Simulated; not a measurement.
Start of a relaxation of TiO2-1T on TiO2-1T (facing atoms over hollows or bridges):

```
CELL_PARAMETERS angstrom
      2.97700     0.00000     0.00000
     -1.48850     2.57816     0.00000
      0.00000     0.00000    25.72600
ATOMIC_POSITIONS crystal
  O  0.66667 0.33333 0.34984
  Ti 0.00000 0.00000 0.39480
  O  0.33333 0.66667 0.43976
  O  0.00000 0.00000 0.56026
  Ti 0.33333 0.66667 0.60522
  O  0.66667 0.33333 0.65017
```

Level of theory: PBE+D3(BJ) (plane waves to 420 eV, PAW). Spin–orbit coupling is left out; the runs are not spin-polarised. Its k-point mesh 12×12×1, Fermi–Dirac width 0.01 eV. A dipole correction is on.

Held fixed: the whole cell; free forces relaxed under 0.012 eV/Å.

Q: What does it relax into, and how much energy is released?

A: The energy falls by 1.339 eV, and the end has space group P-3m1, which the start had and the run cannot lower; the largest move of an atom within the cell is 0.653 Å (O6).

```
CELL_PARAMETERS angstrom
      2.97700     0.00000     0.00000
     -1.48850     2.57816     0.00000
      0.00000     0.00000    25.72600
ATOMIC_POSITIONS crystal
  O  0.66667 0.33333 0.37524
  Ti 0.00000 0.00000 0.41295
  O  0.33333 0.66667 0.45037
  O  0.00000 0.00000 0.54965
  Ti 0.33333 0.66667 0.58707
  O  0.66667 0.33333 0.62478
```
